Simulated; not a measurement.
## AuZn: energy against volume

AuZn (CsCl type, Pm-3m, 15.312 Å³/atom and stress up to 0.01 GPa in the relaxed cell, cube axes along x, y and z) under an equal strain ε along all three axes. PBEsol in a plane-wave DFT program (PAW, default set), 420 eV, 18×18×18 Γ-centred mesh, Fermi-Dirac smearing 0.10 eV; ions are relaxed, or left where forces stay under 0.02 eV/Å, within the symmetry of each cell.

Here V stands for volume and E for E less E0.

| volume (Å³/atom) | E less E0 (meV/atom) | pressure (GPa) |
|---|---|---|
| 14.4115 | 26.83 | 10.20 |
| 14.6332 | 14.75 | 7.33 |
| 14.8571 | 6.40 | 4.68 |
| 15.0834 | 1.56 | 2.24 |
| 15.3119 | 0.00 | 0.01 |
| 15.5427 | 1.51 | -2.04 |
| 15.7759 | 5.90 | -3.92 |
| 16.0113 | 12.99 | -5.64 |
| 16.2491 | 22.58 | -7.21 |
| 16.7317 | ? | ? |

Question: Fit E against V with the third-order Birch-Murnaghan form, a cubic in V^(-2/3), and predict the withheld value at V = 16.7317.

Answer: With u = V^(-2/3) - 0.162, the rows have u = 0.006860, 0.005150, 0.003467, 0.001808, 0.000174, -0.001436, -0.003022, -0.004584, -0.006124. Least squares gives E = 0.017 - 209.35·u + 582988·u² + 2526500·u³. Residuals (row less fit): -0.002, 0.004, -0.004, 0.001, 0.002, -0.002, -0.004, 0.006, -0.003; standard error 0.005 (degrees of freedom: 5). Its minimum lies at u = 0.000179, so V0 = (0.162179)^(-3/2) = 15.31. There d²E/du² = 1169000 and d³E/du³ = 1.516e7, so B0 = (4/9) × 15.31^(-7/3) × 1169000 × 0.160218 = 143 GPa (the last factor turns the table's units into GPa), and B0' = 4 + (2/3) × 0.162179 × (1.516e7)/1169000 = 5.4. B0' rests on the cubic coefficient alone and has a standard error well under 0.1 from these residuals. At the withheld row, u = -0.009136, so E = 0.017 - 209.35 × (-0.009136) + 582988 × (-0.009136)² + 2526500 × (-0.009136)³ = 48.663 meV/atom. The calculation gives 48.61 meV/atom, 0.053 meV/atom below the prediction (0.1 % of the range of E, withheld row included). The row lies outside the fitted rows, so this is an extrapolation. The scatter of the fitted rows lies at the last printed digit.

In a metal these values are sensitive to mesh and smearing; energies are taken to zero smearing, stresses follow the free energy. Spin-orbit coupling is left out, which can shift these values for the heavy elements here. Other structures, which can take over under pressure, weren't tried. The same form fitted to the pressure column gives B0' = 5.4; series where the two differ by over 0.4 aren't shown. Rows are the converged runs of the series near zero and its far end, less any whose ions stayed unrelaxed beside relaxed ones; series whose fitted rows scatter by over a few per cent of the range, as at a crossing or softening among them, aren't shown in this form.
